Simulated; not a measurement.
A self-consistent single point of SrF2 (Imm2, 3 atoms in the cell) with the unnamed code.

Computed with PBE (plane waves, PAW; the unnamed code).

The change in words: 1 x 1 x 1 supercell, one F atom moved by 0.02 angstrom along z. Reference geometry:
```
CELL_PARAMETERS angstrom
      0.00000     2.88550     2.88550
      2.88550     0.00000     2.88550
      2.88550     2.88550     0.00000
ATOMIC_POSITIONS crystal
  Sr 0.00000 0.00000 0.00000
  F  0.25000 0.25000 0.25000
  F  0.75000 0.75000 0.75000
```

Reference input (self-consistent single point, DFT, PBE, plane waves, default PAW files): basis.ecutwfc = 420 eV; kpoints.mp_grid.grid = 7 7 7; hamiltonian.xc = pbe; hamiltonian.pseudopotentials = {kind: paw} (the program's default PAW files); scf.occupations.method = fermi_dirac; scf.occupations.width = 0.02 eV. This run's input differs from it in these lines:

```diff
@@ -7,3 +7,3 @@
     - { symbol: Sr, position: [0.000000, 0.000000, 0.000000] }
-    - { symbol: F, position: [0.250000, 0.250000, 0.250000] }
+    - { symbol: F, position: [0.253466, 0.253466, 0.246534] }
     - { symbol: F, position: [0.750000, 0.750000, 0.750000] }
```

The program printed (abridged):

```
SCF iter   1: F=—  HF=-5167.178790 eV  |F-HF|=—  |Δ(HF+E_count)|=         —  Δρ=4.21e-4  dr2=4.73e-5  ethr=1.77e-3  ⟨swp⟩=9.6  Hψ=6850  notcnv=0
all-band conjugate gradients solve this SCF's bands
preconditioner: auto → none
SCF iter   2: F=—  HF=-5167.180886 eV  |F-HF|=—  |Δ(HF+E_count)|=   2.10e-3  Δρ=4.78e-4  dr2=7.50e-5  ethr=1.97e-7  ⟨swp⟩=4.2  Hψ=3526  notcnv=0
SCF iter   3: F=—  HF=-5167.180904 eV  |F-HF|=—  |Δ(HF+E_count)|=   1.82e-5  Δρ=1.83e-4  dr2=9.68e-6  ethr=1.97e-7  ⟨swp⟩=2.0  Hψ=1408  notcnv=0
SCF iter   4: F=—  HF=-5167.180955 eV  |F-HF|=—  |Δ(HF+E_count)|=   5.02e-5  Δρ=4.16e-5  dr2=8.34e-7  ethr=4.03e-8  ⟨swp⟩=2.0  Hψ=1763  notcnv=0
SCF iter   5: F=—  HF=-5167.180956 eV  |F-HF|=—  |Δ(HF+E_count)|=   1.04e-6  Δρ=4.00e-5  dr2=8.41e-7  ethr=3.48e-9  ⟨swp⟩=2.1  Hψ=1664  notcnv=0
SCF iter   6: F=—  HF=-5167.180955 eV  |F-HF|=—  |Δ(HF+E_count)|=   2.25e-7  Δρ=1.61e-5  dr2=1.45e-7  ethr=3.48e-9  ⟨swp⟩=2.4  Hψ=1360  notcnv=0
SCF iter   7: F=-5167.180955 eV  HF=-5167.180955 eV  |F-HF|=1.30e-8  |Δ(HF+E_count)|=   4.71e-8  Δρ=5.37e-6  dr2=1.50e-8  ethr=4.17e-10  ⟨swp⟩=5.6  Hψ=4288  notcnv=0
SCF 1 converged in 7 iterations: F = -5167.180955 eV  dr2 = 1.50e-8
Free energy (F): -5167.180955 eV
Internal energy: -5167.180955 eV  (E = F + TS)
E sigma→0 (E₀):  -5167.180955 eV
Fermi energy:    6.775805 eV
--- Forces (eV/Å), atoms counted from 1 ---
  atom   1  Sr    -0.00000000    -0.00000000     0.04669724
  atom   2  F     -0.00000000    -0.00000000    -0.08230924
  atom   3  F      0.00000000    -0.00000000     0.03561160
--- Stress (GPa, compression-positive) ---
        3.190706      -0.217873       0.000000
       -0.217873       3.190706       0.000000
       -0.000000       0.000000       3.193335
  P = ⅓ Tr σ = 3.1916 GPa (31.916 kbar)
  The stress holds the Pulay correction. Without it, at fixed plane waves, as pw.x and ABINIT print it: P = 2.7069 GPa
```

The run converged in 7 iterations. Against the reference run the free energy stays essentially unchanged (within 1 meV/atom), the pressure hardly changes (3.18 to 3.19 GPa), the largest force goes from 0.000 to 0.082 eV/Å and the gap on the mesh moves little (7.054 to 7.052 eV).

The starting cell has typed, rounded lattice constants, without a prior relaxation at this level. Its lattice was rescaled by up to half a per cent. For this run, on top of that: 1 x 1 x 1 supercell, one F atom moved by 0.02 angstrom along z. With a pressure of about 3 GPa the cell is away from its equilibrium volume at this level. The unnamed code's pressure includes its estimate of the finite-basis (Pulay) stress.

Keys are those of the unnamed code.
